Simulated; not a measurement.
Start of a relaxation of SnS2 on SnS2 on SnS2 (SnS2 octahedral (1T); facing atoms over hollows or bridges):

```
CELL_PARAMETERS angstrom
      3.66429     0.00000     0.00000
     -1.83214     3.17337     0.00000
      0.00000     0.00000    33.08000
ATOMIC_POSITIONS crystal
  S  0.66667 0.33333 0.27207
  Sn 0.00000 0.00000 0.31681
  S  0.33333 0.66667 0.36155
  S  0.00000 0.00000 0.45526
  Sn 0.66667 0.33333 0.50000
  S  0.33333 0.66667 0.54474
  S  0.66667 0.33333 0.63845
  Sn 0.00000 0.00000 0.68319
  S  0.33333 0.66667 0.72793
```

Level of theory: PBE+D3(BJ) (plane waves to 420 eV, PAW). Scalar-relativistic, without spin–orbit coupling. Its k-point mesh 9×9×1, Fermi–Dirac width 0.01 eV. A dipole correction is on.

Held fixed: the whole cell; free forces relaxed under 0.012 eV/Å.

**Question.** What does it relax into, and how much energy is released?

**Answer.** The energy falls by 0.015 eV, and the end has space group P3m1, which the start had and the run cannot lower; the largest move of an atom within the cell is 0.218 Å (S3).

```
CELL_PARAMETERS angstrom
      3.66429     0.00000     0.00000
     -1.83214     3.17337     0.00000
      0.00000     0.00000    33.08000
ATOMIC_POSITIONS crystal
  S  0.66667 0.33333 0.27852
  Sn 0.00000 0.00000 0.32333
  S  0.33333 0.66667 0.36813
  S  0.00000 0.00000 0.45525
  Sn 0.66667 0.33333 0.49997
  S  0.33333 0.66667 0.54476
  S  0.66667 0.33333 0.63187
  Sn 0.00000 0.00000 0.67665
  S  0.33333 0.66667 0.72151
```
